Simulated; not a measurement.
Start of a relaxation of MoS2 on GaN(0001):H-slab (MoS2 trigonal-prismatic (1H); facing atoms over hollows or bridges; layers strained to one cell):

```
CELL_PARAMETERS angstrom
      3.19475     0.00000     0.00000
     -1.59738     2.76674     0.00000
      0.00000     0.00000    32.16100
ATOMIC_POSITIONS crystal
  N  0.33333 0.66667 0.31249
  Ga 0.66667 0.33334 0.33334
  N  0.66667 0.33334 0.39428
  Ga 0.33333 0.66667 0.41513
  N  0.33333 0.66667 0.47607
  Ga 0.66667 0.33334 0.49692
  H  0.33333 0.66667 0.27984
  H  0.66667 0.33334 0.54542
  S  0.00000 0.00000 0.62316
  Mo 0.66667 0.33334 0.67166
  S  0.00000 0.00000 0.72017
```

Level of theory: PBE+D3(BJ) (plane waves to 420 eV, PAW). Spin–orbit coupling is left out; the runs are not spin-polarised. Its k-point mesh 12×12×1, Fermi–Dirac width 0.01 eV. A dipole correction is on.

Held fixed: the whole cell; free forces relaxed under 0.012 eV/Å.

Task: What does it relax into, and how much energy is released?

Result: The energy falls by 0.160 eV, and the end has space group P3m1, which the start had and the run cannot lower; the largest move of an atom within the cell is 0.235 Å (S11).

```
CELL_PARAMETERS angstrom
      3.19475     0.00000     0.00000
     -1.59738     2.76674     0.00000
      0.00000     0.00000    32.16100
ATOMIC_POSITIONS crystal
  N  0.33333 0.66667 0.31463
  Ga 0.66667 0.33333 0.33649
  N  0.66667 0.33333 0.39519
  Ga 0.33333 0.66667 0.41857
  N  0.33333 0.66667 0.47729
  Ga 0.66667 0.33333 0.50066
  H  0.33333 0.66667 0.28273
  H  0.66667 0.33333 0.54907
  S  0.00000 0.00000 0.61640
  Mo 0.66667 0.33333 0.66459
  S  0.00000 0.00000 0.71287
```
